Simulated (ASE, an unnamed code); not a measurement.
A thermal frame of Li3OCl (antiperovskite; a metastable compound), cell Li24Cl8O8, begun in the crystal structure [in the CHGNet run: it stayed crystalline; mean temperature 492 K (target 500 K); density 1.89 g/cm³, volume +6 % from the start crystal's], from MD with the machine-learned potential CHGNet 0.3.0 in ASE at 500 K. These are HSE06 (plane waves, PAW; the unnamed code) values and carry that method's errors.

| Quantity | Value |
|---|---|
| plane-wave cutoff | 420 eV |
| k-points | Γ only |
| Fermi-Dirac width | 0.043 eV |
| spin | not polarised; no spin-orbit coupling |

A check of the k-sampling: on the last frame of the same run a denser mesh moved the PBE forces by 0.027 eV/Å rms, the static pressure by -0.60 GPa and the free energy by -21 meV/atom. Warnings of the run: stress exchange threshold loose, stress scf threshold loose. CHGNet's forces on these frames are only 0.84 times the DFT ones, so the atoms are displaced more than DFT's own dynamics would at this temperature.

```xyz
40
Lattice="7.9795 0.0000 0.0000 0.0000 7.9795 0.0000 0.0000 0.0000 7.9795" Properties=species:S:1:pos:R:3 pbc="T T T"
O      1.7742     1.9858     1.7215
Cl     0.0172    -0.0027    -0.1014
Li     1.7851     1.9248    -0.2460
Li     1.6405     0.0041     2.1004
Li    -0.1780     1.9212     1.7878
O      1.7259     1.7626     5.8923
Cl    -0.2447    -0.1005     3.7270
Li     1.6229     2.0825     3.6254
Li     1.6229    -0.1026     5.5505
Li    -0.1823     1.6992     5.6696
O      1.7169     5.8407     1.9913
Cl    -0.2963     3.8540     0.1396
Li     1.5086     5.8796     0.1257
Li     1.7442     3.8408     1.5720
Li    -0.2387     6.0747     1.8257
O      1.7828     5.8384     5.9232
Cl    -0.5387     3.8257     3.9560
Li     1.5997     5.9587     3.8307
Li     2.2069     3.8587     5.6615
Li    -0.4198     5.7770     6.4312
O      5.7307     1.8478     1.9090
Cl     3.8176    -0.2418     0.1248
Li     5.7870     2.2619    -0.2804
Li     5.4215    -0.3791     2.1557
Li     3.6919     1.7790     1.9501
O      5.6270     1.7007     5.7866
Cl     3.4536    -0.2621     3.9873
Li     5.9560     1.8311     4.0160
Li     5.6780    -0.1694     6.2825
Li     3.7729     1.7135     5.7322
O      5.8306     5.7449     2.0869
Cl     3.5570     3.7011    -0.2605
Li     5.5732     5.7463     0.3756
Li     5.8437     3.6889     2.0637
Li     3.6270     6.0332     2.3951
O      5.7413     5.8333     6.0014
Cl     3.7751     3.7126     3.8184
Li     6.1186     5.6551     4.2656
Li     5.6182     3.6851     5.7125
Li     3.7729     5.8338     6.4026
```

### Question
Give the forces on atoms 13, 16, 17, 32, 38, 39 (eV/Å).

### Answer

```tsv
atom	Fx Fy Fz
Li13	0.735 0.385 -0.739
O16	-0.407 -0.235 0.067
Cl17	0.620 -0.646 0.291
Cl32	0.606 0.258 -0.080
Li38	-0.402 0.449 -0.949
Li39	-0.107 0.390 -0.048
```
